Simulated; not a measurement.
**TiZnO3: response to strain**

The reference is TiZnO₃ (space group R3c, No. 161; a cell from a computed database, its experimental status unchecked).

```
TiZnO3
1.0
    2.53548     1.46386     4.57215
   -2.53548     1.46386     4.57215
    0.00000    -2.92772     4.57215
Ti Zn O
2 2 6
Direct
  0.50024   0.50024   0.50024
  0.00024   0.00024   0.00024
  0.77995   0.77995   0.77995
  0.27995   0.27995   0.27995
  0.86362   0.21983   0.60687
  0.21983   0.60687   0.86362
  0.60687   0.86362   0.21983
  0.36362   0.10687   0.71983
  0.71983   0.36362   0.10687
  0.10687   0.71983   0.36362
```

Cartesian axes are those of the cell as printed.

Strains are applied to the cell and any free atomic positions relax; under biaxial strain the out-of-plane vector relaxes too.

All numbers come from PBEsol, no SOC.

Notes on the quantities. energy relative to the base: free energy F; pressure: mean of the normal stresses, compression positive.

```csv
case,energy relative to the base,band gap,pressure,gap character,volume per atom
base,0 meV/atom,2.89 eV,0.00 GPa,"indirect, Γ → S₀",10.18 Å³
"biaxial strain −0.72 %, plane normal [001], relaxed out of plane",+1.3 meV/atom,2.88 eV,1.85 GPa,"indirect, Γ → S₀",10.11 Å³
uniaxial strain ε_yy = −0.95 %,+1.0 meV/atom,2.87 eV,2.03 GPa,"indirect, Γ → k = (0, 3/8, -3/8) in the run's primitive reciprocal basis",10.09 Å³
tensor shear ε_xz = −1.80 %,+2.7 meV/atom,2.87 eV,0.26 GPa,direct at Γ,10.18 Å³
```

Stability against distortions was not tested. The final runs are not spin-polarised. k-point labels follow each cell's own Brillouin zone.
